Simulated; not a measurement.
# CH3 on the 1x1 (100) surface of rock-salt TiC (cut with top plane C + Ti), one in a 2x2 cell, started at the site 'top C'

Host crystal: rock-salt TiC, a metal or without a clear band gap (PBE).

The numbers are results of PBE (plane waves to 420 eV, PAW), not measurements.

Slab: 36 atoms, 6.6 Å thick at the start under the adsorbate (thin: gaps and levels are the slab's own); k 5x5x1, smearing 0.1 eV, dipole-corrected; 16 atoms held, the rest relaxed; symmetry of the start imposed; spin-polarised, no spin-orbit, no U, no dispersion correction. The starting moment vanished. At the end it is bonded to C + 2 Ti. In PBE it is, or lies within 0.03 eV of, the lowest of the starts that converged.

```json
{
  "adsorption energy against CH4(g) − ½ H2(g)": "11.2 kcal/mol",
  "work_function_of_the_top_face": "3.42 eV",
  "change_of_the_work_function": "-1.03 eV",
  "change_of_the_step_from_the_bottom_to_the_top_vacuum_level_against_the_clean_slab": "-1.02 eV",
  "energy_released_by_relaxation": "0.39 eV",
  "height of the binding atom over the mean of the host atoms within 0.3 Å of the top one": "1.641 Å",
  "magnetic_moment_of_the_cell": "0.00 μB",
  "nearest_host_atoms_of_the_binding_atom": "C at 1.54 Å, Ti at 2.56 Å, Ti at 2.56 Å",
  "largest_move_of_a_host_atom": "0.11 Å",
  "cost": "very roughly 60 core-minutes"
}
```

A negative adsorption energy means that the adsorbate is more stable on the surface than in its reference.
